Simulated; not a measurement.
Cell and atoms of amorphous Si₃₄N₃₆: The frame is taken from the quench, at a set temperature of 300 K (mean kinetic temperature of the stretch 360 K), run with the CHGNet potential and a short-range wall. N atoms were pushed apart under 1.9 Å during the dynamics, to hinder bonds among them. The volume is set by the preparation, not predicted. It is a model cell: composition and starting density were chosen by hand, and all elements were melted together. Formal charges leave 28 electrons over. Levels lie close to the Fermi energy in this frame, and no moments were tried. The stretch lasted under a few ps.

```
CELL_PARAMETERS angstrom
      9.31062     0.00000     0.00000
      0.00000     9.31062     0.00000
      0.00000     0.00000     9.31062
ATOMIC_POSITIONS crystal
  Si 0.29818 0.73203 0.28823
  Si 0.05605 0.91868 0.02922
  Si 0.38035 0.51273 0.98896
  Si 0.50200 0.31745 0.85819
  Si 0.04388 0.85467 0.40809
  Si 0.90780 0.66148 0.43996
  Si 0.89711 0.28036 0.31925
  Si 0.98249 0.71913 0.75041
  Si 0.87077 0.14726 0.79296
  Si 0.40232 0.84634 0.09704
  Si 0.37006 0.24957 0.44426
  Si 0.74776 0.68174 0.09594
  Si 0.50138 0.73218 0.64385
  Si 0.74037 0.54936 0.78182
  Si 0.77764 0.85559 0.82573
  Si 0.61707 0.94597 0.17771
  Si 0.84145 0.11449 0.06247
  Si 0.97051 0.66734 0.19389
  Si 0.49525 0.57866 0.33137
  Si 0.13474 0.23208 0.13211
  Si 0.03395 0.39635 0.65319
  Si 0.30369 0.95669 0.56854
  Si 0.32438 0.04011 0.92017
  Si 0.27166 0.48235 0.68372
  Si 0.69129 0.73844 0.38649
  Si 0.06955 0.16936 0.53872
  Si 0.54392 0.07587 0.68252
  Si 0.61081 0.32241 0.18814
  Si 0.26595 0.76468 0.83707
  Si 0.15361 0.54336 0.06872
  Si 0.19121 0.42538 0.35587
  Si 0.78445 0.03128 0.48168
  Si 0.64245 0.31827 0.53631
  Si 0.86644 0.39935 0.02979
  N  0.73615 0.05847 0.68829
  N  0.32850 0.66339 0.69065
  N  0.91012 0.00639 0.92249
  N  0.06090 0.39205 0.04059
  N  0.25525 0.28167 0.26639
  N  0.34442 0.39813 0.83232
  N  0.48103 0.13390 0.84538
  N  0.53306 0.38303 0.34249
  N  0.78005 0.21647 0.45620
  N  0.01416 0.22317 0.70618
  N  0.24584 0.12784 0.52841
  N  0.97593 0.01273 0.46275
  N  0.79075 0.38320 0.20332
  N  0.51483 0.19408 0.54782
  N  0.09763 0.75939 0.92528
  N  0.65082 0.12985 0.13731
  N  0.96512 0.16134 0.19691
  N  0.69428 0.92587 0.35584
  N  0.18036 0.09453 0.01918
  N  0.03710 0.34151 0.44860
  N  0.63632 0.64153 0.23487
  N  0.55019 0.65901 0.48689
  N  0.51648 0.38775 0.03610
  N  0.76563 0.54313 0.96047
  N  0.31015 0.42528 0.50770
  N  0.71332 0.84385 0.02558
  N  0.47569 0.91276 0.62493
  N  0.62368 0.39051 0.71493
  N  0.39525 0.70083 0.96693
  N  0.03600 0.84536 0.20108
  N  0.23197 0.85081 0.43572
  N  0.81709 0.25610 0.92619
  N  0.65944 0.71515 0.75012
  N  0.91583 0.53241 0.71601
  N  0.24802 0.93496 0.77430
  N  0.18151 0.57819 0.25445
```

Method: PBE, scalar-relativistic without spin-orbit coupling (plane waves to 420 eV, PAW). Sampling: the zone centre alone; Fermi-Dirac width 0.02 eV; no spin polarisation. One k-point is coarse where levels lie close to the Fermi energy, as here: forces can move by some tenths of an eV/Å on a denser mesh.

Q: What static pressure (without the ions' kinetic part) does the frame have on this sampling and cutoff?

A: 1.71 GPa

Q: List the forces that the calculation returns.

A: 
```csv
atom,Fx,Fy,Fz
Si1,-0.81,-0.38,1.38
Si2,1.49,-0.15,-0.56
Si3,-0.49,0.01,-0.24
Si4,1.94,0.00,-0.33
Si5,0.50,-0.52,-2.15
Si6,0.80,-1.28,0.13
Si7,-2.23,0.80,1.26
Si8,1.07,0.51,-0.50
Si9,0.75,0.01,0.80
Si10,-0.23,0.23,-1.35
Si11,-0.58,1.92,0.13
Si12,0.90,-2.33,-1.20
Si13,0.58,-1.07,1.16
Si14,-0.85,-1.48,-1.09
Si15,-0.64,-1.75,1.93
Si16,0.83,1.34,-1.07
Si17,-3.27,1.79,0.50
Si18,-0.95,0.15,0.36
Si19,-1.49,-1.49,0.77
Si20,-0.59,-0.46,-1.05
Si21,-1.10,5.19,1.22
Si22,-1.63,-1.34,2.53
Si23,0.63,-1.83,-1.05
Si24,-0.04,0.34,-1.20
Si25,1.28,0.06,0.88
Si26,-0.18,-3.53,-1.96
Si27,0.37,-1.60,0.57
Si28,1.17,-1.44,-1.97
Si29,-0.33,-0.40,0.07
Si30,-1.72,1.41,0.23
Si31,0.66,1.34,2.27
Si32,1.19,0.53,-0.22
Si33,0.12,2.02,-0.83
Si34,0.51,1.75,-0.33
N35,0.58,-2.06,-0.59
N36,0.22,-0.50,0.17
N37,0.42,-0.54,0.19
N38,-0.95,-3.11,0.95
N39,0.35,-0.80,-0.45
N40,-0.78,1.69,-0.23
N41,-1.07,-0.43,0.48
N42,-0.50,-0.90,1.85
N43,0.40,0.81,-0.76
N44,-0.81,-1.11,-0.66
N45,1.21,0.14,-0.24
N46,-1.07,2.99,2.51
N47,0.54,-0.25,-0.51
N48,-1.52,-1.24,-0.76
N49,0.10,-0.16,-0.21
N50,1.36,-0.33,0.28
N51,1.09,-0.38,-0.63
N52,-0.98,-0.15,0.17
N53,-0.62,-0.56,0.30
N54,-0.21,-0.22,-0.46
N55,-0.39,1.15,-0.49
N56,0.72,0.38,-0.65
N57,-0.02,-0.25,-0.01
N58,0.38,0.30,1.64
N59,-0.15,-0.89,-1.04
N60,-0.92,2.11,-0.35
N61,0.82,1.81,-1.07
N62,1.66,1.05,0.10
N63,0.86,0.73,0.21
N64,0.63,1.51,-0.23
N65,0.29,-1.18,-1.06
N66,-0.06,-0.59,1.27
N67,-0.99,0.82,-0.74
N68,-0.19,-1.06,0.77
N69,1.05,2.24,-1.01
N70,0.90,0.62,2.14
```
(forces in eV/Å)
